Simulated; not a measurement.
The reference is BeO in the wurtzite structure (space group P6_3mc, No. 186).

```
BeO
1.0
    2.69049     0.00000     0.00000
   -1.34524     2.33003     0.00000
    0.00000     0.00000     4.36988
Be O
2 2
Cartesian
  1.34524   0.77668   0.00633
  0.00000   1.55335   2.19127
  1.34524   0.77668   2.72572
  0.00000   1.55335   0.54078
```

Cartesian axes are those of the cell as printed.

Calculations: unnamed code, r2SCAN, PAW, cutoff 500 eV, spin-orbit coupling left out.

Strains are applied to the cell and any free atomic positions relax; under biaxial strain the out-of-plane vector relaxes too.

One change was made to it. Results:

The valence-band top at Γ (three highest levels, from the VBM) becomes 0.00, -0.23, -0.27 eV (base: 0.00, -0.04, -0.04 eV); the pressure (mean of the normal stresses, compression positive) hardly moves (0.00 GPa against 0.01 GPa); the gap character remains direct at Γ.

Task: Which of these changes matches the shifts?
A) biaxial strain +2.09 %, plane normal [001], relaxed out of plane
B) strain tensor (xx, yy, zz, yz, xz, xy) = (+2.37, +0.19, −0.20, +0.53, +1.54, +0.26) %
C) strain tensor (xx, yy, zz, yz, xz, xy) = (+0.55, −1.83, +1.37, −0.29, +0.07, +1.62) %
D) uniaxial strain ε_xx = +2.05 %
E) uniaxial strain ε_yy = −5.69 %

Result: C, strain tensor (xx, yy, zz, yz, xz, xy) = (+0.55, −1.83, +1.37, −0.29, +0.07, +1.62) %. For comparison, the valence-band top at Γ in the other runs: biaxial strain +2.09 %, plane normal [001], relaxed out of plane gives 0.00, -0.19, -0.19 eV; uniaxial strain ε_xx = +2.05 % gives 0.00, -0.04, -0.15 eV; uniaxial strain ε_yy = −5.69 % gives 0.00, -0.38, -0.40 eV; strain tensor (xx, yy, zz, yz, xz, xy) = (+2.37, +0.19, −0.20, +0.53, +1.54, +0.26) % gives 0.00, -0.12, -0.27 eV.

No phonon test of stability was made. Labels are those of the standard path for the cell's own space group.
